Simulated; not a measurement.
A structure of hcp Ru (1 0 0) on germanium (0 0 1), half a monolayer of Te at both interfaces (film strained to the substrate, started from cuts of the bulks and a machine-learned relaxation; slabs Ge24 and Ru24Te2, which can lie off the formulas) off equilibrium:

```yaml
crystal:
  lattice:
    - [8.14587, 0.00000, -0.18153]
    - [0.00000, 4.07294, 0.03409]
    - [-1.50139, -0.38572, 28.24005]
  atoms:
    - { symbol: Ge, position: [0.29291, 0.04680, 0.07357] }
    - { symbol: Ge, position: [0.84931, 0.16558, 0.02826] }
    - { symbol: Ge, position: [0.90980, 0.69401, 0.96048] }
    - { symbol: Ge, position: [0.16726, 0.30717, 0.00016] }
    - { symbol: Ge, position: [0.73645, 0.61452, 0.14078] }
    - { symbol: Ge, position: [0.19998, 0.57398, 0.14620] }
    - { symbol: Ge, position: [0.46390, 0.55232, 0.09812] }
    - { symbol: Ge, position: [0.94652, 0.65069, 0.08019] }
    - { symbol: Ge, position: [0.52064, 0.08935, 0.24156] }
    - { symbol: Ge, position: [0.00859, 0.08907, 0.24795] }
    - { symbol: Ge, position: [0.75783, 0.11426, 0.19194] }
    - { symbol: Ge, position: [0.24305, 0.07882, 0.19755] }
    - { symbol: Ge, position: [0.79544, 0.60856, 0.34889] }
    - { symbol: Ge, position: [0.31036, 0.57040, 0.34289] }
    - { symbol: Ge, position: [0.54536, 0.58882, 0.29254] }
    - { symbol: Ge, position: [0.03264, 0.59078, 0.29896] }
    - { symbol: Ge, position: [0.60551, 0.13879, 0.46038] }
    - { symbol: Ge, position: [0.08864, 0.04872, 0.44279] }
    - { symbol: Ge, position: [0.81639, 0.11131, 0.40025] }
    - { symbol: Ge, position: [0.35205, 0.06861, 0.39433] }
    - { symbol: Ge, position: [0.62708, 0.18271, 0.58080] }
    - { symbol: Ge, position: [0.36929, 0.79909, 0.54207] }
    - { symbol: Ge, position: [0.68912, 0.65731, 0.51281] }
    - { symbol: Ge, position: [0.26001, 0.54332, 0.46704] }
    - { symbol: Ru, position: [0.35797, 0.17993, 0.65860] }
    - { symbol: Ru, position: [0.69965, 0.17989, 0.66633] }
    - { symbol: Ru, position: [0.02550, 0.18188, 0.64908] }
    - { symbol: Ru, position: [0.52508, 0.67585, 0.61665] }
    - { symbol: Ru, position: [0.84080, 0.69455, 0.59159] }
    - { symbol: Ru, position: [0.18100, 0.68731, 0.60376] }
    - { symbol: Ru, position: [0.35665, 0.18479, 0.74924] }
    - { symbol: Ru, position: [0.68884, 0.18419, 0.75937] }
    - { symbol: Ru, position: [0.03313, 0.18335, 0.74150] }
    - { symbol: Ru, position: [0.20708, 0.68081, 0.69855] }
    - { symbol: Ru, position: [0.53258, 0.68329, 0.70977] }
    - { symbol: Ru, position: [0.87014, 0.68233, 0.69202] }
    - { symbol: Ru, position: [0.33672, 0.18601, 0.84222] }
    - { symbol: Ru, position: [0.67242, 0.18726, 0.84939] }
    - { symbol: Ru, position: [0.01125, 0.18809, 0.83191] }
    - { symbol: Ru, position: [0.19052, 0.68665, 0.79270] }
    - { symbol: Ru, position: [0.51502, 0.68549, 0.79972] }
    - { symbol: Ru, position: [0.85927, 0.68507, 0.78201] }
    - { symbol: Ru, position: [0.01322, 0.18617, 0.92494] }
    - { symbol: Ru, position: [0.35516, 0.19738, 0.93789] }
    - { symbol: Ru, position: [0.69580, 0.20762, 0.94952] }
    - { symbol: Ru, position: [0.18102, 0.68719, 0.88294] }
    - { symbol: Ru, position: [0.51197, 0.68950, 0.89210] }
    - { symbol: Ru, position: [0.84036, 0.68614, 0.87483] }
    - { symbol: Te, position: [0.03195, 0.19396, 0.55810] }
    - { symbol: Te, position: [0.50610, 0.70500, 0.98280] }
```

These are PBE (plane waves to 420 eV, PAW) values and carry that method's errors. Scalar-relativistic, without spin–orbit coupling; the runs are not spin-polarised. Its k-point mesh 3×6×1, Fermi–Dirac width 0.05 eV.

Question: What forces act on the atoms (eV/Å, in the order given), and what is the pressure?

Answer: 
| atom | Fx | Fy | Fz |
|---|---|---|---|
| Ge1 | 0.371 | -0.018 | 0.211 |
| Ge2 | 0.036 | -0.200 | 0.232 |
| Ge3 | -0.390 | 0.010 | 0.310 |
| Ge4 | 0.307 | 0.063 | -0.007 |
| Ge5 | 0.210 | -0.040 | 0.292 |
| Ge6 | 0.021 | 0.027 | -0.216 |
| Ge7 | -0.475 | -0.127 | -0.301 |
| Ge8 | 0.251 | 0.126 | 0.213 |
| Ge9 | 0.069 | -0.047 | 0.115 |
| Ge10 | 0.157 | 0.018 | 0.113 |
| Ge11 | -0.072 | -0.059 | -0.065 |
| Ge12 | -0.201 | 0.014 | -0.070 |
| Ge13 | 0.082 | -0.041 | 0.072 |
| Ge14 | 0.229 | 0.051 | 0.068 |
| Ge15 | -0.189 | 0.054 | -0.085 |
| Ge16 | -0.075 | -0.012 | -0.089 |
| Ge17 | -0.285 | 0.185 | -0.285 |
| Ge18 | 0.491 | -0.113 | 0.330 |
| Ge19 | -0.199 | -0.025 | -0.346 |
| Ge20 | -0.020 | 0.063 | 0.252 |
| Ge21 | 0.364 | -0.018 | -0.329 |
| Ge22 | -0.236 | 0.066 | 0.089 |
| Ge23 | -0.026 | -0.232 | -0.233 |
| Ge24 | -0.421 | -0.051 | -0.310 |
| Ru25 | 0.203 | 0.050 | -0.463 |
| Ru26 | -0.513 | -0.046 | 0.105 |
| Ru27 | -0.191 | 0.014 | 0.903 |
| Ru28 | -0.205 | -0.044 | 0.679 |
| Ru29 | 0.212 | 0.205 | 0.035 |
| Ru30 | 0.696 | 0.110 | 1.113 |
| Ru31 | 0.154 | -0.039 | -0.170 |
| Ru32 | -0.727 | 0.015 | 0.151 |
| Ru33 | -0.641 | 0.042 | 0.091 |
| Ru34 | -0.655 | 0.015 | -0.664 |
| Ru35 | 0.080 | 0.034 | -1.082 |
| Ru36 | 0.471 | -0.049 | -0.337 |
| Ru37 | 0.580 | -0.006 | 0.888 |
| Ru38 | -0.556 | -0.080 | 0.483 |
| Ru39 | -0.120 | -0.005 | 0.959 |
| Ru40 | -0.313 | -0.063 | 0.001 |
| Ru41 | 0.517 | 0.042 | 0.030 |
| Ru42 | 0.764 | 0.012 | -0.190 |
| Ru43 | 0.234 | -0.056 | -0.664 |
| Ru44 | -0.587 | 0.147 | -1.221 |
| Ru45 | -0.166 | 0.151 | 0.004 |
| Ru46 | -0.040 | 0.051 | 0.423 |
| Ru47 | 0.287 | 0.045 | -0.861 |
| Ru48 | 0.550 | 0.003 | -0.175 |
| Te49 | -0.329 | -0.128 | -1.147 |
| Te50 | 0.299 | -0.116 | 1.149 |

Pressure: -0.61 GPa.
